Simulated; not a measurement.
CsPbBr3: response to strain

Take CsPbBr₃ in the cubic perovskite structure (space group Pm-3m, No. 221; a = 5.8721 Å) as the base.

Strains are applied to the cell and any free atomic positions relax.

Calculations: Kohn–Sham DFT with the PBEsol functional, run with PAW and 420 eV plane waves, spin-orbit coupling left out.

Notes on the quantities. energy relative to the base: free energy F.

| isotropic strain (%) | energy relative to the base (meV/atom) |
|---|---|
| -3 | 24.7 |
| -2.4 | 15.5 |
| -1.8 | 8.5 |
| -1.2 | 3.7 |
| -0.6 | ? |
| 0 | 0.0 |

Fit ΔE = Aε² + Bε³ (ε in %) to the rows shown and predict the withheld row.

Least squares on the printed values gives A = 2.45 and B = -0.097 meV/atom (largest residual 0.0 meV/atom); this predicts 0.9 meV/atom, and the run gives 0.9 meV/atom, in agreement.

Stability against distortions was not tested. Many cubic perovskites are stable only at high temperature; tilts and polar distortions were not tested. This is not the structure that CsPbBr3 has at room temperature and ambient pressure.
